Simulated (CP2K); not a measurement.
Band structure of a sheet of TiSe₂ (3 atoms in the cell).

```
CELL_PARAMETERS angstrom
      3.61602     0.00000     0.00000
     -1.80801     3.13156     0.00000
      0.00000     0.00000    16.94002
ATOMIC_POSITIONS crystal
  Ti 0.01878 0.00239 0.49714
  Se 0.34352 0.64962 0.58734
  Se 0.63770 0.34799 0.41552
```

Computed with PBE, GPW, DZVP-MOLOPT-PBE-GTH basis, GTH-PBE potentials (POTENTIAL_UZH) in CP2K 2026.2.

Settings: CUTOFF = 600 Ry; REL_CUTOFF = 50 Ry; SMEAR/METHOD = GAUSSIAN; SIGMA = 0.05 eV; KPOINTS/SCHEME = MONKHORST-PACK 6 6 1; GAMMA_CENTERED = T; XC_FUNCTIONAL = PBE; Ti/BASIS_SET = DZVP-MOLOPT-PBE-GTH-q12; Ti/POTENTIAL = GTH-PBE-q12; Se/BASIS_SET = DZVP-MOLOPT-PBE-GTH-q6; Se/POTENTIAL = GTH-PBE-q6; METHOD = GPW; EPS_DEFAULT = 1e-10; EXTRAPOLATION = USE_GUESS.

The starting cell was generated: these elements placed on a structure prototype, without a prior relaxation; it need not be a known phase or ordering of this composition. Its atoms were displaced at random. Spin polarisation is off, so a magnetic state, if there is one, cannot be reached. Values carry the incompleteness of an atom-centred basis.

Levels in eV from the Fermi level, bands 9 to 14:
```json
[
 {"point": "Γ", "9": "-2.56", "10": "-1.12", "11": "-0.09", "12": "-0.03", "13": "0.47", "14": "0.64"},
 {"point": "M", "9": "-2.62", "10": "-2.36", "11": "-1.93", "12": "-1.35", "13": "0.03", "14": "1.08"},
 {"point": "K", "9": "-3.83", "10": "-2.59", "11": "-2.25", "12": "-2.05", "13": "0.81", "14": "1.31"}
]
```

No band crosses the Fermi level by more than 0.03 eV along this path.

Higher empty bands are left out: an atom-centred basis made for the valence describes them poorly.
